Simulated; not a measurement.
A periodic model of liquid or glassy (it is in mid-quench) Ge₃₆S₇₂: The frame is taken from the quench, at a set temperature of 1015 K (mean kinetic temperature of the ramp that ends there 1144 K), run with the CHGNet potential and a short-range wall. The volume is set by the preparation, not predicted. It is a model cell: composition and starting density were chosen by hand, and all elements were melted together. Levels lie close to the Fermi energy in this frame, and no moments were tried. The stretch lasted under a few ps.

```xyz
108
Lattice="14.1786 0.0000 0.0000 0.0000 14.1786 0.0000 0.0000 0.0000 14.1786" Properties=species:S:1:pos:R:3 pbc="T T T"
Ge     1.0303    12.5501     1.0981
Ge    11.1939    10.7842     4.3213
Ge     4.6726     7.1897     5.5829
Ge     0.2907     6.7152     0.4732
Ge    13.1260     8.2709     3.0209
Ge     2.9425     0.7176     8.7686
Ge    11.7343     4.6323    13.0646
Ge     4.0408     7.6481     1.2418
Ge    12.7441     2.6947    10.1773
Ge     3.6321     8.1362    12.3793
Ge     7.7803     8.6466     4.4575
Ge     9.4748     3.2650     4.9232
Ge     4.9601    13.3712     6.0044
Ge    12.1133     8.1689    12.5455
Ge     5.6431     5.1543    10.4325
Ge    10.7790    13.5076     3.1088
Ge     5.0809     2.4904    10.7842
Ge    12.2283    11.8953     7.4686
Ge    12.4149     0.1477     0.0964
Ge    10.6962     4.0864     7.7336
Ge    14.1089     0.9250     7.1707
Ge    10.1089    14.0567     9.2218
Ge     7.5125    13.0005    11.5530
Ge     5.8386     4.6142     2.9817
Ge     0.3998     7.2472     9.6621
Ge     9.1928     6.3719    10.7622
Ge     6.9177    12.9032     2.3953
Ge     3.8930    11.0310     3.3749
Ge     1.3603     8.3415     7.0025
Ge     0.6151     2.5012     1.4581
Ge     3.6883     1.6967     2.2668
Ge     1.2037    11.9860    11.7986
Ge     8.5001     7.1660     7.1287
Ge    12.0637    11.7133    11.3580
Ge    12.7107     2.1789     4.7735
Ge     9.0590     9.8677    11.5985
S      2.6486     6.0628     4.4132
S      7.8434    11.1495    10.3622
S      6.0354     5.1937     5.0036
S      7.7998     6.8133     2.6203
S      9.6730    12.7235     7.6822
S      9.8664     4.2045    10.0937
S     12.6984     2.1852     1.7273
S     13.1190     9.3410     5.0375
S     10.5418     6.7148     7.3614
S     13.9203     9.0024     8.4094
S      0.6494     2.9539     7.4570
S      3.7587    10.1829     6.0061
S      6.0412     2.5559     1.9464
S     13.3338    12.9551     9.7208
S      5.6687    11.0121     6.1808
S      0.2296     8.8495     1.1002
S      8.5134     8.0280     9.6865
S     10.8661    10.0772    10.4819
S     11.6710     2.3423    12.1057
S      1.7536     8.6193    11.2201
S      1.7456    11.5151     3.0820
S      2.0751     0.6768     0.8334
S      5.1090     7.0326     9.5644
S     10.1966    13.5761     0.8645
S     11.3486     1.5693     8.4820
S      5.4439     8.2381    13.7396
S      2.2052     3.2660     3.0004
S      5.6867    12.9611    12.8644
S     10.2972    13.3357    11.4925
S     11.2226     9.3842     2.6473
S     12.0828     4.2355     5.2854
S      8.5229     1.9768     2.9878
S      6.2369     3.2880     9.1954
S     10.3855     8.3152    13.9334
S      1.4400     6.3556     7.8520
S      4.8422    12.5248     1.7695
S      2.4474     6.5906    13.7263
S      3.7014     4.1872    11.1035
S      9.7522    10.1907    13.7746
S      5.0609     9.0372     2.7433
S     13.3517    10.9727    12.8812
S     13.5434     5.7765    12.7248
S     10.8395     9.4111     6.1032
S      9.4702     4.5106    13.6174
S      2.8326     2.7820     7.8805
S     12.9452     4.7703     8.9758
S      4.1877     5.3781     1.7213
S     13.4145     6.1325     2.4800
S      8.7620     2.9335     6.8831
S      8.7707     9.5687     6.5772
S      1.5497    13.2751     7.2762
S      1.9639     7.7936     3.6471
S      7.3008     5.9431    11.9347
S      7.3407    10.8005     2.5116
S      8.2150     0.7578    10.4889
S      7.2014     1.8287    12.1292
S     10.5253     1.1230     4.6418
S      2.2546    11.2763    13.6295
S      2.9987     9.3318     7.9172
S      4.9797     0.2022     8.1386
S      5.5741     6.3292     7.7740
S      9.0766     6.9659     4.0841
S      2.6046     0.8968    11.0236
S      9.5557    12.1983     4.4635
S     12.9995    12.5484     1.6884
S      7.5783    13.7887    14.0532
S     12.1678    12.5935     5.3578
S      1.0498     2.3598    10.8688
S     10.8049     5.2019     0.8934
S      7.1890     0.3785     3.9538
S      3.7883     0.4688     4.6669
S      0.4123     1.0850     4.9232
```

All values below come from PBE, scalar-relativistic without spin-orbit coupling (plane waves to 420 eV, PAW). Sampling: the zone centre alone; Fermi-Dirac width 0.1 eV; no spin polarisation. One k-point is coarse where levels lie close to the Fermi energy, as here: forces can move by some tenths of an eV/Å on a denser mesh.

Q: What static pressure (without the ions' kinetic part) does the frame have on this sampling and cutoff?

A: 1.82 GPa

Q: List the forces that the calculation returns.

A: 
| atom | Fx | Fy | Fz |
|---|---|---|---|
| Ge1 | 1.12 | -0.69 | 0.70 |
| Ge2 | 1.21 | -1.33 | 1.32 |
| Ge3 | -0.09 | -0.41 | -0.52 |
| Ge4 | 0.22 | 0.43 | 0.97 |
| Ge5 | 0.78 | 1.02 | 0.14 |
| Ge6 | -0.82 | -0.88 | -1.54 |
| Ge7 | -1.75 | -1.88 | 0.30 |
| Ge8 | -0.33 | -0.58 | 0.76 |
| Ge9 | 0.60 | 0.20 | -0.72 |
| Ge10 | -0.72 | -0.52 | -0.28 |
| Ge11 | -1.73 | 1.72 | 0.32 |
| Ge12 | 0.55 | 0.99 | -2.21 |
| Ge13 | 0.09 | 0.41 | 0.17 |
| Ge14 | 0.82 | 0.97 | -1.26 |
| Ge15 | 1.04 | -1.10 | 1.04 |
| Ge16 | 0.87 | 0.40 | -0.71 |
| Ge17 | -0.37 | -2.43 | 1.67 |
| Ge18 | -0.57 | -0.87 | 1.34 |
| Ge19 | -0.38 | -0.33 | 0.53 |
| Ge20 | 0.01 | 1.21 | 0.89 |
| Ge21 | -0.39 | -2.58 | -0.08 |
| Ge22 | 0.64 | 0.02 | 1.41 |
| Ge23 | 0.25 | 0.12 | 0.48 |
| Ge24 | 0.32 | 0.43 | -1.38 |
| Ge25 | -0.27 | -0.21 | 0.23 |
| Ge26 | 0.85 | -2.58 | 1.04 |
| Ge27 | 0.14 | 0.16 | -0.82 |
| Ge28 | 0.76 | 0.40 | -0.20 |
| Ge29 | -1.87 | 0.13 | -1.29 |
| Ge30 | 1.93 | 0.30 | -0.55 |
| Ge31 | 0.38 | -0.45 | 0.85 |
| Ge32 | -0.62 | -0.61 | -0.52 |
| Ge33 | -1.49 | 0.50 | 0.38 |
| Ge34 | -0.47 | 2.17 | -1.68 |
| Ge35 | -1.14 | 0.28 | -0.82 |
| Ge36 | -0.88 | -1.01 | 0.81 |
| S37 | 0.13 | 0.98 | 0.50 |
| S38 | -1.71 | 0.92 | -0.71 |
| S39 | -0.01 | -0.36 | 1.48 |
| S40 | -1.28 | -0.96 | -2.52 |
| S41 | 0.27 | -0.73 | -0.49 |
| S42 | -0.57 | 1.12 | -0.60 |
| S43 | -0.98 | -0.51 | 0.69 |
| S44 | 2.15 | -0.80 | -0.21 |
| S45 | 1.85 | -1.57 | 0.00 |
| S46 | -0.88 | 0.66 | 0.17 |
| S47 | 2.38 | 1.70 | 0.94 |
| S48 | 0.53 | 0.40 | -0.15 |
| S49 | -0.02 | 0.77 | 0.53 |
| S50 | -1.02 | -0.81 | 0.47 |
| S51 | -0.84 | 0.09 | 0.29 |
| S52 | -0.43 | 0.60 | -0.02 |
| S53 | -0.53 | 1.75 | -1.40 |
| S54 | 2.17 | -1.24 | -1.51 |
| S55 | 0.14 | 0.88 | 0.96 |
| S56 | 0.13 | 0.72 | -0.45 |
| S57 | -0.76 | 0.23 | -0.59 |
| S58 | -0.90 | -0.47 | -0.37 |
| S59 | -0.76 | 2.09 | 0.09 |
| S60 | -0.17 | 0.48 | 0.14 |
| S61 | 0.73 | 0.63 | 0.45 |
| S62 | 0.03 | 0.38 | -0.16 |
| S63 | -0.64 | -0.24 | -0.12 |
| S64 | 0.93 | 0.37 | 0.45 |
| S65 | 1.28 | -0.36 | 0.41 |
| S66 | -1.37 | 0.07 | -1.95 |
| S67 | 0.30 | -0.71 | 0.29 |
| S68 | -1.60 | -0.70 | 0.62 |
| S69 | 1.15 | 1.63 | -1.55 |
| S70 | -0.26 | -1.69 | 1.07 |
| S71 | 0.63 | -1.67 | -0.08 |
| S72 | -0.98 | 0.41 | -0.20 |
| S73 | 0.12 | -0.41 | 0.08 |
| S74 | 0.03 | 0.90 | 0.89 |
| S75 | -0.69 | 1.37 | 0.01 |
| S76 | -0.11 | 0.15 | -0.03 |
| S77 | 0.54 | -0.02 | 0.21 |
| S78 | 0.75 | 0.46 | -0.42 |
| S79 | -0.26 | -0.12 | 0.31 |
| S80 | -0.41 | 0.15 | -0.66 |
| S81 | -1.49 | 0.04 | -0.56 |
| S82 | -0.38 | -0.91 | 0.68 |
| S83 | 0.38 | 0.21 | -0.42 |
| S84 | -0.36 | -1.21 | -0.01 |
| S85 | -0.87 | -0.20 | 1.36 |
| S86 | -0.17 | 0.24 | 0.30 |
| S87 | 0.30 | 2.02 | 1.36 |
| S88 | 0.44 | -0.31 | 0.45 |
| S89 | -0.79 | -0.89 | 0.29 |
| S90 | 0.65 | -1.04 | 0.64 |
| S91 | -2.21 | 0.97 | 0.62 |
| S92 | -0.21 | 0.28 | -0.90 |
| S93 | 1.34 | 0.21 | 0.37 |
| S94 | 0.32 | 0.51 | 1.19 |
| S95 | 2.34 | 1.44 | 0.74 |
| S96 | 1.01 | -0.61 | 0.22 |
| S97 | 0.23 | -0.40 | -1.88 |
| S98 | 2.30 | -1.35 | 1.23 |
| S99 | -1.04 | 0.46 | -0.22 |
| S100 | -2.53 | 0.11 | -0.85 |
| S101 | 0.40 | 0.68 | -0.27 |
| S102 | -0.66 | -0.78 | 0.09 |
| S103 | 1.51 | 0.98 | -1.00 |
| S104 | 0.38 | -0.48 | 0.24 |
| S105 | 0.81 | 0.00 | 0.39 |
| S106 | 0.87 | 0.33 | -0.49 |
| S107 | -0.29 | 0.05 | -0.21 |
| S108 | -0.01 | -0.24 | -0.97 |
(forces in eV/Å)
